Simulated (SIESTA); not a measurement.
Several settings tested on HfO2 (cubic fluorite structure with Hf moved slightly off its site, which leaves I4mm; not the monoclinic ground state; 3 atoms in the cell)

```yaml
crystal:
  lattice:
    - [0.00000, 2.53238, 2.53238]
    - [2.53238, 0.00000, 2.53238]
    - [2.53238, 2.53238, 0.00000]
  atoms:
    - { symbol: Hf, position: [0.00987, 0.00987, 0.99013] }
    - { symbol: O, position: [0.25000, 0.25000, 0.25000] }
    - { symbol: O, position: [0.75000, 0.75000, 0.75000] }
```

Base method: GGA PBE, numerical atomic orbitals TZP, PseudoDojo PBE standard norm-conserving potentials (rewritten from UPF to PSML) in SIESTA.

Base settings: XC.functional = GGA; XC.authors = PBE; potentials = PseudoDojo PBE standard; PAO.BasisSize = TZP; PAO.EnergyShift = 0.01 Ry; MeshCutoff = 300 Ry; kgrid.MonkhorstPack = 3 3 3; OccupationFunction = FD; ElectronicTemperature = 20 meV; MaxSCFIterations = 150.

Core times come from one kind of shared machine, to one figure; runs under 30 s give none.

**The setting MeshCutoff (real-space grid)**

The second cell is the first with its lattice scaled by 0.98.

The k-point mesh stays at the base's, so the ladder's end is converged at best in this setting alone.

Only quantities that move along the ladder and can be compared are tabulated; the gap is left out on so coarse a mesh.

| MeshCutoff | free energy less the last step's (meV/atom) | energy of the compressed cell less the first (meV/atom) | pressure (GPa) | largest difference of a force vector from the last step's (eV/Å) | core time / last (rough) |
|---|---|---|---|---|---|
| 135 Ry (186 Ry used) | -1.54 | 50.54 | 3.81 | 0.020 | – |
| 255 Ry (291 Ry used) | 1.31 | 50.36 | 3.27 | 0.015 | 0.4 |
| 450 Ry (517 Ry used) | 0.76 | 50.01 | 3.30 | 0.002 | 0.4 |
| 600 Ry (745 Ry used) | 0.00 | 50.37 | 3.38 | 0.000 | 1 |

Coarsest MeshCutoff that holds the energy of the compressed cell less the first within 0.2 meV/atom: not settled: the last two steps still differ by 0.35 meV/atom, over half the tolerance, so the ladder does not show it.

State of the pressure at the end of the ladder: not settled. It scatters with the grid (3.27 GPa at 255 Ry, 3.55 GPa at the base's 300 Ry, 3.30 GPa at 450 Ry), so the last step is no safe reference.

Coarsest MeshCutoff that holds the free energy within 1 meV/atom: not settled: the last two steps still differ by 0.76 meV/atom, over half the tolerance, so the ladder does not show it.

The energy difference between the two cells stays within 1 meV/atom of the last step's from 135 Ry on, the total only from 450 Ry on: much of the error is common to both cells and cancels.

**The setting basis size**

Moved along: PAO.BasisSize.

The second cell is the first with its lattice scaled by 0.98.

The mesh stays at the base's, so the ladder's end is converged at best in this setting alone.

The sets are ordered by size and need not be nested.

Only quantities that move along the ladder and can be compared are tabulated; the gap is left out on so coarse a mesh.

| basis (functions) | energy of the compressed cell less the first (meV/atom) | pressure (GPa) | largest difference of a force vector from the last step's (eV/Å) |
|---|---|---|---|
| SZ (18) | 5.35 | -7.80 | 0.142 |
| SZP (31) | 75.00 | 9.57 | 0.025 |
| DZ (32) | 35.96 | -0.34 | 0.023 |
| DZP (45) | 60.47 | 6.16 | 0.037 |
| TZP (59) | 49.90 | 3.55 | 0.000 |

Coarsest basis (functions) that holds the forces within 0.02 eV/Å: not settled: the last two steps still differ by 0.037 eV/Å, over half the tolerance, so the ladder does not show it.

Coarsest basis (functions) that holds the pressure within 1 GPa: not settled: the last two steps still differ by 2.6 GPa, over half the tolerance, so the ladder does not show it.

Coarsest basis (functions) that holds the energy of the compressed cell less the first within 2 meV/atom: not settled: the last two steps still differ by 11 meV/atom, over half the tolerance, so the ladder does not show it.

On the base run: the starting cell has typed, rounded lattice constants, without a prior relaxation at this level. Its lattice was rescaled by up to half a per cent. One atom was moved a little off its site on purpose. Values carry the incompleteness of an atom-centred basis. In the base run, with a pressure of about 4 GPa the cell is away from its equilibrium volume at this level.

Left out of this page: 1 run of the series failed or unconverged; 1 run of the series outside the window shown, repeating another row's setting, or not comparable.
